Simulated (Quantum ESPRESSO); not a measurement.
# Input and output of a self-consistent single point for Nb3Sn (Pm-3n, 8 atoms in the cell) (Quantum ESPRESSO)

Level of theory: PBE, PseudoDojo standard norm-conserving (PBE) pseudopotentials (plane waves; Quantum ESPRESSO 7.5).

The input file:

```fortran
&control
  calculation = 'scf'
  prefix = 'pwscf'
  outdir = './tmp/'
  pseudo_dir = './'
  tprnfor = .true.
  tstress = .true.
/
&system
  ibrav = 1
  A = 5.382598000
  nat = 8
  ntyp = 2
  ecutwfc = 85
  occupations = 'smearing'
  smearing = 'cold'
  degauss = 0.0099958
/
&electrons
  conv_thr = 1.0d-10
  mixing_beta = 0.7
/
ATOMIC_SPECIES
Nb    92.9064  Nb.upf
Sn   118.7100  Sn.upf
ATOMIC_POSITIONS crystal
Nb    0.250000000    0.000000000    0.500000000
Nb    0.750000000    0.000000000    0.500000000
Nb    0.500000000    0.750000000    0.000000000
Nb    0.500000000    0.250000000    0.000000000
Nb    0.000000000    0.500000000    0.750000000
Nb    0.000000000    0.500000000    0.250000000
Sn    0.000000000    0.000000000    0.000000000
Sn    0.500000000    0.500000000    0.500000000
K_POINTS automatic
4 4 4  0 0 0
```

Output (repeated stretches shortened):

```
     G-vector sticks info
     --------------------
     sticks:   dense  smooth     PW     G-vecs:    dense   smooth      PW
     Sum        2801    2801    777               111539   111539   16519

     bravais-lattice index     =            1
     lattice parameter (alat)  =      10.1716  a.u.
     unit-cell volume          =    1052.3796 (a.u.)^3
     number of atoms/cell      =            8
     number of atomic types    =            2
     number of electrons       =       106.00
     number of Kohn-Sham states=           64
     kinetic-energy cutoff     =      85.0000  Ry
     charge density cutoff     =     340.0000  Ry
     scf convergence threshold =      1.0E-10
     mixing beta               =       0.7000
     number of iterations used =            8  plain     mixing
     Exchange-correlation= PBE
                           (   1   4   3   4   0   0   0)

     crystal axes: (cart. coord. in units of alat)
               a(1) = (   1.000000   0.000000   0.000000 )
               a(2) = (   0.000000   1.000000   0.000000 )
               a(3) = (   0.000000   0.000000   1.000000 )

     reciprocal axes: (cart. coord. in units 2 pi/alat)
               b(1) = (  1.000000  0.000000  0.000000 )
               b(2) = (  0.000000  1.000000  0.000000 )
               b(3) = (  0.000000  0.000000  1.000000 )

     ./Nb.upf
     Pseudo is Norm-conserving + core correction, Zval = 13.0
     Using radial grid of 1680 points,  6 beta functions with:

     ./Sn.upf
     Pseudo is Norm-conserving + core correction, Zval = 14.0
     Using radial grid of 1640 points,  8 beta functions with:

     atomic species   valence    mass     pseudopotential
     Nb               13.00    92.90640     Nb( 1.00)
     Sn               14.00   118.71000     Sn( 1.00)

     48 Sym. Ops., with inversion, found (24 have fractional translation)

   Cartesian axes

     site n.     atom                  positions (alat units)
         1        Nb     tau(   1) = (   0.2500000   0.0000000   0.5000000  )
         2        Nb     tau(   2) = (   0.7500000   0.0000000   0.5000000  )
         3        Nb     tau(   3) = (   0.5000000   0.7500000   0.0000000  )
         4        Nb     tau(   4) = (   0.5000000   0.2500000   0.0000000  )
         5        Nb     tau(   5) = (   0.0000000   0.5000000   0.7500000  )
         6        Nb     tau(   6) = (   0.0000000   0.5000000   0.2500000  )
         7        Sn     tau(   7) = (   0.0000000   0.0000000   0.0000000  )
         8        Sn     tau(   8) = (   0.5000000   0.5000000   0.5000000  )

     number of k points=    10  Marzari-Vanderbilt smearing, width (Ry)=  0.0100
                       cart. coord. in units 2pi/alat
        k(    1) = (   0.0000000   0.0000000   0.0000000), wk =   0.0312500
        k(    2) = (   0.0000000   0.0000000   0.2500000), wk =   0.1875000
        k(    3) = (   0.0000000   0.0000000  -0.5000000), wk =   0.0937500
   [... 7 lines left out ...]

     Dense  grid:   111539 G-vectors     FFT dimensions: (  60,  60,  60)

     Initial potential from superposition of free atoms

     starting charge     105.9830, renormalised to     106.0000

     Self-consistent Calculation

     iteration #  1     ecut=    85.00 Ry     beta= 0.70
     Davidson diagonalization with overlap
     ethr =  1.00E-02,  avg # of iterations =  2.1

     Threshold (ethr) on eigenvalues was too large:
     Diagonalizing with lowered threshold

     Davidson diagonalization with overlap
     ethr =  5.24E-04,  avg # of iterations =  4.2

     total energy              =   -1062.70501166 Ry
     estimated scf accuracy    <       0.65874130 Ry

     iteration #  2     ecut=    85.00 Ry     beta= 0.70
     Davidson diagonalization with overlap
     ethr =  6.21E-04,  avg # of iterations =  2.8

     total energy              =   -1062.84247159 Ry
     estimated scf accuracy    <       0.12842055 Ry

     iteration #  3     ecut=    85.00 Ry     beta= 0.70
     Davidson diagonalization with overlap
     ethr =  1.21E-04,  avg # of iterations =  2.8

     total energy              =   -1062.87624410 Ry
     estimated scf accuracy    <       0.00643680 Ry

   [... 5 blocks of this kind left out ...]

     iteration #  9     ecut=    85.00 Ry     beta= 0.70
     Davidson diagonalization with overlap
     ethr =  7.52E-12,  avg # of iterations =  3.7

     total energy              =   -1062.87776291 Ry
     estimated scf accuracy    <          2.2E-10 Ry

     iteration # 10     ecut=    85.00 Ry     beta= 0.70
     Davidson diagonalization with overlap
     ethr =  2.08E-13,  avg # of iterations =  6.9

     End of self-consistent calculation

          k = 0.0000 0.0000 0.0000 ( 13949 PWs)   bands (ev):

   -38.2294 -38.1730 -38.1730 -37.9900 -37.9900 -37.9900 -15.0326 -15.0326
   -14.9096 -14.3979 -14.3979 -14.3979 -14.1011 -14.1011 -14.1011 -14.0881
   -14.0881 -14.0881 -14.0085 -14.0085 -14.0085 -13.5018 -13.5018 -13.5018
    -4.4225  -4.4225  -4.4117  -4.4117  -4.3900  -4.3900  -4.3900  -4.3868
    -4.3868  -4.3868   7.4062   8.8712  13.0253  13.0253  13.0253  13.3898
    13.3898  13.3898  13.7071  13.7071  14.2092  14.6582  14.6582  14.6582
    15.2065  15.9438  15.9438  15.9438  16.3788  16.3788  18.5836  18.6798
    18.6798  18.6798  19.6701  19.6701  19.7705  19.7705  19.9653  19.9668

          k = 0.0000 0.0000 0.2500 ( 13914 PWs)   bands (ev):

   -38.2164 -38.1791 -38.1515 -38.0194 -37.9900 -37.9900 -15.0246 -14.9836
   -14.7728 -14.3926 -14.3926 -14.3480 -14.1413 -14.1413 -14.1319 -14.0876
   -14.0398 -14.0398 -14.0221 -14.0208 -14.0208 -13.7355 -13.5023 -13.5023
    -4.4217  -4.4189  -4.4136  -4.4114  -4.3938  -4.3938  -4.3897  -4.3878
    -4.3878  -4.3874   7.7152   8.7697  12.5907  12.8073  13.1171  13.1171
    13.5504  13.5504  13.8865  14.4100  14.5735  14.6360  14.6989  14.6989
    15.3585  15.9009  15.9562  15.9562  16.4387  16.4423  18.0176  18.5189
    18.5189  19.1335  19.1865  19.3035  19.4751  19.5170  19.5170  19.7243

   [... 8 blocks of this kind left out ...]

     the Fermi energy is    16.4779 ev

!    total energy              =   -1062.87776291 Ry
     estimated scf accuracy    <          7.8E-13 Ry
     smearing contrib. (-TS)   =      -0.00146930 Ry
     internal energy E=F+TS    =   -1062.87629361 Ry

     The total energy is F=E-TS. E is the sum of the following terms:
     one-electron contribution =    -173.26129948 Ry
     hartree contribution      =     151.70384329 Ry
     xc contribution           =    -245.07298747 Ry
     ewald contribution        =    -796.24584994 Ry

     convergence has been achieved in  10 iterations

     Forces acting on atoms (cartesian axes, Ry/au):

     atom    1 type  1   force =     0.00000000    0.00000000   -0.00000000
   [... zero for the other atoms too ...]

     Total force =     0.000000     Total SCF correction =     0.000000

          total   stress  (Ry/bohr**3)                   (kbar)     P=      -55.07
  -0.00037434   0.00000000   0.00000000          -55.07        0.00        0.00
   0.00000000  -0.00037434   0.00000000            0.00      -55.07        0.00
   0.00000000   0.00000000  -0.00037434            0.00        0.00      -55.07

   JOB DONE.
```

The run converged in 10 iterations.

The starting cell comes from a database of computed structures (which also holds hypothetical and non-ambient phases and stackings), without a prior relaxation at this level. Its lattice was rescaled by a random factor within 2.5 % of one. Spin polarisation is off. With a pressure of about -6 GPa the cell is away from its equilibrium volume at this level.

Cost on one core of a shared machine: roughly 4 min.
